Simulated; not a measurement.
MgSe (Fm-3m), PBEsol with spin-orbit coupling, rigid bands: Condition of this run: hydrostatic pressure 2 GPa (the target of the relaxation). band gap 1.68 eV, N_c = 1.26e19 cm⁻³ and N_v = 4.83e19 cm⁻³ at 300 K, conductivity masses of 0.296 mₑ (electrons) and 0.918 mₑ (holes). Take k_BT = 0.02585 eV.

What built-in voltage has an abrupt junction with N_A = 1e16 and N_D = 1e17 cm⁻³, all dopants ionised?

V_bi = E_g/e − (k_BT/e) ln(N_c N_v/(N_A N_D)) = 1.68 − 0.02585 × 13.32 = 1.34 V. It follows the computed gap one for one.

A film of it is 8 nm thick. Estimate the confinement energies in an infinite well.

ħ²π²/(2m t²) = 0.376 eV·nm²/(m/mₑ × t²) gives 19.8 meV for electrons and 6.40 meV for holes, so the gap would widen to about 1.71 eV. Finite barriers and nonparabolic bands lower this, and with several valleys or bands the heaviest mass along the normal sets the lowest level, not this average.

Find the intrinsic carrier density and the intrinsic Fermi level.

n_i = √(N_c N_v) exp(−E_g/2k_BT) = 2.47e19 × exp(−32.49) = 1.9e5 cm⁻³. The level lies (k_BT/2) ln(N_v/N_c) = 17 meV from mid-gap (positive towards the conduction band). Each 0.1 eV added to the gap lowers n_i by a factor of 6.9.

Rigid, parabolic bands with the computed gap; masses take one relaxation time for all states.
